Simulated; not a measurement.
Consider TlBiS₂ (space group R-3m, No. 166; a = 4.085 Å, c = 21.696 Å (hexagonal axes)). Axes: x lies along a and z along c of the hexagonal cell.

Structures relaxed with PBEsol, spin-orbit coupling left out.

Base:

Simulated powder pattern, Mo Kα, λ = 0.71073 Å (kinematic, ideal powder, no thermal factors, no anomalous dispersion; the 8 strongest lines at most, above 2 %, up to 2θ = 40°):

```csv
2θ (°),I/Imax (%),hkl
11.28,28,(006)
12.13,70,(012)
13.78,100,(104)
19.01,42,(018)
20.04,38,(110)
23.05,30,(116)
24.40,22,(024)
30.44,21,(1 1 12)
```

The change: compressive biaxial strain of 1.80 % in the plane normal to [001], as in epitaxy on a mismatched substrate; the out-of-plane cell vector and the atoms relax.

Question: Predict the new powder pattern.

Answer: 
Simulated powder pattern, Mo Kα, λ = 0.71073 Å (kinematic, ideal powder, no thermal factors, no anomalous dispersion; the 8 strongest lines at most, above 2 %, up to 2θ = 40°):

```json
[
 {"2θ (°)": "11.06", "I/Imax (%)": "30", "hkl": "(006)"},
 {"2θ (°)": "12.31", "I/Imax (%)": "68", "hkl": "(012)"},
 {"2θ (°)": "13.88", "I/Imax (%)": "100", "hkl": "(104)"},
 {"2θ (°)": "18.91", "I/Imax (%)": "44", "hkl": "(018)"},
 {"2θ (°)": "20.41", "I/Imax (%)": "37", "hkl": "(110)"},
 {"2θ (°)": "23.27", "I/Imax (%)": "29", "hkl": "(116)"},
 {"2θ (°)": "24.76", "I/Imax (%)": "21", "hkl": "(024)"},
 {"2θ (°)": "30.36", "I/Imax (%)": "22", "hkl": "(1 1 12)"}
]
```

The indices refer to the base's conventional cell; one index is shown for lines that coincide.

Whether these cells are dynamically stable was not tested.
